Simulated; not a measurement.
Here is the system:

```
Hf
1.0
    3.27728     0.00000     0.00000
   -1.63864     2.83821     0.00000
    0.00000     0.00000     5.18860
Hf
2
Direct
  0.33333   0.66667   0.75000
  0.66667   0.33333   0.25000
```

No spin polarisation.

The values are results of PBE, scalar-relativistic without spin-orbit coupling, earlier PAW set, not measurements. Settings: 21×21×12 k-points, 0.1 eV Fermi–Dirac smearing.

Question: What space group does the calculation give?

Answer: P6_3/mmc (No. 194).

Question: Predict the band gap.

Answer: Zero.

Question: What is the computed pressure (mean of the normal stresses, compression positive)?

Answer: -6.4 GPa.

The cells carry an imposed strain or load. Whether these cells are dynamically stable was not tested. All final runs are without spin polarisation. The cell was made from Hf in the hcp (Mg type) structure (space group P6_3/mmc, No. 194) by this change: isotropic strain +2.29 %.
